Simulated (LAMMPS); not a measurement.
Molecular dynamics of a melt made from Al (fcc), 4000 atoms, at 840 K and 0 GPa, brought to that temperature within a few picoseconds.

Method: classical MD, pair style eam/alloy, file AlCu.eam.alloy, run in LAMMPS.

- state found: liquid (840 K is below the melting point of real aluminium, but the potential's own melting point wasn't determined, and a short run started from the melt doesn't show which phase is stable)
- density: 2.3392 ± 0.0004 g/cm³
- volume per atom: 19.153 ± 0.003 Å³
- enthalpy per atom: -3.0017 ± 0.0002 eV
- first peak of g(r): 2.78 Å, height 2.7
- coordination number: 12.8 (counted to 3.90 Å)
- most common Al-Al-Al angle: in the 3° bin centred on 55.5° (mean of all 96°)
- self-diffusion coefficient of Al (not corrected for cell size; error set to 5 % at least): (5.6 ± 0.3) × 10^-5 cm²/s
- mean frequency of the velocity spectrum: 4.5 THz
- cost: roughly 10 core-minutes

Potential: file AlCu.eam.alloy of the LAMMPS distribution; its header cites Cai and Ye, Phys Rev B, 54, 8398-8410 (1996).

States go by the mean squared displacement: a species diffuses where it passes 1.5 Å², still rises and gives D over 1e-6 cm²/s; a crystal has left its structure where atoms lie 0.35 Å off their sites on average or a cubic box changes its shape by 3 %.

Uncertainties are statistical and leave out the potential's own error.

```
t (ps)  MSD (Å²)
------  --------
0.1000     0.403
0.2000     0.773
0.3000      1.10
0.4000      1.42
0.5000      1.74
0.6000      2.06
0.7000      2.37
0.8000      2.69
0.9000      3.01
1.100       3.65
1.300       4.28
1.500       4.93
1.700       5.57
2.000       6.53
2.300       7.48
2.700       8.76
3.200       10.4
3.700       12.0
4.300       13.9
5.000       16.1
5.800       18.7
6.800       21.9
7.900       25.5
9.200       29.8
10.70       34.7
12.50       40.7
14.50       47.3
16.90       55.4
19.60       64.3
22.80       75.0
26.60       87.5
30.90        102
36.00        119
```

| angle (°) | probability per degree, Al-Al-Al |
|---|---|
| 34.50 | 0.0000 |
| 37.50 | 0.0002 |
| 40.50 | 0.0016 |
| 43.50 | 0.0048 |
| 46.50 | 0.0087 |
| 49.50 | 0.0119 |
| 52.50 | 0.0142 |
| 55.50 | 0.0147 |
| 58.50 | 0.0140 |
| 61.50 | 0.0123 |
| 64.50 | 0.0105 |
| 67.50 | 0.0089 |
| 70.50 | 0.0077 |
| 73.50 | 0.0070 |
| 76.50 | 0.0065 |
| 79.50 | 0.0063 |
| 82.50 | 0.0065 |
| 85.50 | 0.0069 |
| 88.50 | 0.0075 |
| 91.50 | 0.0081 |
| 94.50 | 0.0087 |
| 97.50 | 0.0093 |
| 100.5 | 0.0100 |
| 103.5 | 0.0103 |
| 106.5 | 0.0103 |
| 109.5 | 0.0104 |
| 112.5 | 0.0099 |
| 115.5 | 0.0095 |
| 118.5 | 0.0090 |
| 121.5 | 0.0084 |
| 124.5 | 0.0076 |
| 127.5 | 0.0070 |
| 130.5 | 0.0067 |
| 133.5 | 0.0063 |
| 136.5 | 0.0059 |
| 139.5 | 0.0057 |
| 142.5 | 0.0053 |
| 145.5 | 0.0050 |
| 148.5 | 0.0047 |
| 151.5 | 0.0045 |
| 154.5 | 0.0040 |
| 157.5 | 0.0036 |
| 160.5 | 0.0033 |
| 163.5 | 0.0028 |
| 166.5 | 0.0023 |
| 169.5 | 0.0018 |
| 172.5 | 0.0014 |
| 175.5 | 0.0008 |
| 178.5 | 0.0003 |
